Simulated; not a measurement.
**Rock-salt ZnSe (model structure) (like a known high-pressure phase)**

Level of theory: PBE-D4 (plane waves, PAW).

Run with plane-wave cutoff 500 eV, 14×14×14 k mesh, Fermi–Dirac smearing 0.05 eV, scalar-relativistic PAW data made under PBE.

Cell (relaxed at this level):

```
CELL_PARAMETERS angstrom
      0.00000     2.64776     2.64776
      2.64776     0.00000     2.64776
      2.64776     2.64776     0.00000
ATOMIC_POSITIONS crystal
  Zn 0.00000 0.00000 0.00000
  Se 0.50000 0.50000 0.50000
```

```
Property  Result
--------  ------
band gap    none
```

Spin–orbit coupling is not included.

Static lattice: no zero-point or thermal effects.

A model structure was made by putting elements into a prototype or built by hand; it is no filed structure, need not be a known phase, and can be a saddle point held by its symmetry.
